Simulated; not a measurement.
The complex Mg on the Ga site + 1 H in metastable zinc-blende GaN (the Ga site; H started antibonding at the dopant and relaxed to a bond with N, 1.04 Å long) and its isolated parts, with the Fermi level 0.80 eV above the valence-band maximum, each in its stable bound charge state.

Computed with PBE, PAW (plane waves to 420 eV). Details: 64-site cell; 2×2×2 shifted k-points; host gap 1.54 eV; charged states image-corrected; not converged in cell size; flagged in the runs: for some of the defects a strain field that reaches the edge of the cell; for the H interstitial a doubtful potential alignment.

| defect | charge | E_f, elements as references (eV) |
|---|---|---|
| Mg on the Ga site | −1 | 0.39 |
| H interstitial [started in the void with 4Ga nearest, relaxed to a bond with N, 1.04 Å long] | +1 | 0.89 |

Q: Is the complex bound, by how much, and in which charge state?

A: The complex has charge 0 and E_f = 0.46 eV: 0.39 + 0.89 − (0.46) = 0.82 eV, bound.
